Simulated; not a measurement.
From total energies to the order of phases: HfO2 with two Sc and one O vacancy

Cells of 16 cation and 32 anion sites of HfO2, atoms and cell relaxed at PBE from the phase named, static lattice at 0 K. Energies are per cation site over the monoclinic cell of the same make-up. Metal guests replace cations. Two guests sit on neighbouring sites. A vacancy empties an O site next to the guests. Where both kinds of O site were run, the lower is taken. These are ordered model cells; other placings weren't searched. A relaxation keeps the symmetry of its start, so cells that end above P1 had no distortion open that lowers it, and may be saddles; none was kicked.

Plane-wave PAW runs of the program, PBE at 420 eV, r2SCAN at 500 eV on the PBE geometry, without spin–orbit coupling or a Hubbard term. No spin polarisation.

```csv
phase,"total energy of the cell, PBE (eV)",volume (Å³),"highest filled to lowest empty level, PBE (eV)",space group at the end
monoclinic,-242046.348,566.0,3.69,P1
polar orthorhombic,-242044.918,547.1,3.45,P1
antipolar orthorhombic,-242044.950,544.2,3.40,P1
tetragonal,-242044.233,543.0,3.95,Cmm2
```

**Question.** Give each phase's energy per cation site against the monoclinic cell, and name the lowest of the phases shown.

**Answer.** 
- polar orthorhombic: (-242044.918 − (-242046.348)) eV / 16 = +89 meV
- antipolar orthorhombic: (-242044.950 − (-242046.348)) eV / 16 = +87 meV
- tetragonal: (-242044.233 − (-242046.348)) eV / 16 = +132 meV

The monoclinic cell is the lowest of those shown, at 0 K; surfaces, strain and heat, which films add, aren't in these numbers. On the same geometries r2SCAN gives +74 meV (polar orthorhombic), +69 meV (antipolar orthorhombic), +113 meV (tetragonal).
